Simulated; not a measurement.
# Short convergence ladders for SiNi (Pm, 8 atoms in the cell)

```
SiNi
1.0
    5.15696     0.00000     0.00000
    0.00000     3.33126     0.00000
    0.00000     0.00000     5.58649
Si Ni
4 4
Direct
  0.82109   0.75000   0.59127
  0.17891   0.25000   0.41768
  0.67891   0.25000   0.08232
  0.32109   0.75000   0.91768
  0.50795   0.25000   0.68852
  0.49205   0.75000   0.31148
  0.99205   0.75000   0.18852
  0.00795   0.25000   0.81148
```

Base method: PBE (plane waves, PAW).

Base settings: basis.ecutwfc = 420 eV; kpoints.mp_grid.grid = 4 6 3; hamiltonian.xc = pbe; hamiltonian.pseudopotentials = {kind: paw} (the program's default PAW files); scf.occupations.method = gaussian; scf.occupations.width = 0.1 eV.

The count of work is k-points × plane waves × bands × iterations; it is no time. Core times come from one kind of shared machine, to one figure; runs under 30 s give none.

**The cutoff for other potential files**

Level: DFT, PBE, plane waves, harder PAW files (source: dft).

In this ladder: hamiltonian.pseudopotentials = {kind: paw, source: dft}.

The second cell is the first with its lattice scaled by 0.98.

The mesh stays at the base's, so the ladder's end is converged at best in this setting alone.

The first pressure column holds the program's estimate of the finite-basis (Pulay) stress, which hides part of the cutoff error; the other is without it.

Only quantities that move along the ladder and can be compared are tabulated.

```csv
basis.ecutwfc,free energy less the last step's (meV/atom),energy of the compressed cell less the first (meV/atom),pressure (GPa),pressure without the Pulay estimate (GPa),largest difference of a force vector from the last step's (eV/Å),count of work / last,core time / last (rough)
415 eV,4697.00,35.31,6.43,-315.56,0.293,0.11,–
505 eV,868.60,45.62,3.36,-71.20,0.043,0.13,–
645 eV,49.01,42.67,3.43,-2.98,0.005,0.21,–
780 eV,1.52,42.52,3.38,3.09,0.000,0.27,0.3
920 eV,0.21,42.49,3.38,3.38,0.000,0.35,0.3
1105 eV,0.14,42.48,3.38,3.37,0.000,0.46,0.5
1380 eV,0.06,42.48,3.38,3.38,0.000,0.65,0.8
1840 eV,0.00,42.48,3.38,3.38,0.000,1.0,1
```

Coarsest basis.ecutwfc that holds the pressure within 1 GPa of the last step, with all finer ones: 505 eV, at 0.13 of the last step's count of work; the step before is off by 3.1 GPa.

Coarsest basis.ecutwfc that holds the forces within 0.01 eV/Å of the last step, with all finer ones: 645 eV, at 0.21 of the last step's count of work; the step before is off by 0.043 eV/Å.

Coarsest basis.ecutwfc that holds the pressure without the Pulay estimate within 0.1 GPa of the last step, with all finer ones: 920 eV, at 0.35 of the last step's count of work and about 0.3 of the last step's time; the step before is off by 0.29 GPa.

The energy difference between the two cells stays within 1 meV/atom of the last step's from 645 eV on, the total only from 920 eV on: much of the error is common to both cells and cancels.

At the lowest cutoff the pressure without the Pulay estimate lies 319 GPa under the last step's, the usual sign of Pulay stress in an incomplete plane-wave basis.

**The density cutoff**

The mesh stays at the base's, so the ladder's end is converged at best in this setting alone.

Only quantities that move along the ladder and can be compared are tabulated.

```csv
basis.ecutrho_ratio,free energy less the last step's (meV/atom),pressure (GPa)
2,-4.45,3.80
3,-0.07,3.39
4,0.00,3.38
5,0.00,3.38
6,0.00,3.38
8,0.00,3.38
10,0.00,3.38
12,0.00,3.38
16,0.00,3.38
```

Coarsest basis.ecutrho_ratio that holds the pressure within 0.05 GPa of the last step, with all finer ones: 3; the step before is off by 0.41 GPa.

Coarsest basis.ecutrho_ratio that holds the free energy within 1 meV/atom of the last step, with all finer ones: 3; the step before is off by 4.5 meV/atom.

On the base run: the starting cell comes from a database of computed structures (which also holds hypothetical and non-ambient phases and stackings), without a prior relaxation at this level. Its lattice was rescaled by up to half a per cent. One atom was moved a little off its site on purpose. Spin polarisation is off. In the base run, with a pressure of about 3 GPa the cell is away from its equilibrium volume at this level. Without a gap this mesh is coarse (it stands for a supercell whose shortest vector is 17 Å).

Keys are those of the program.
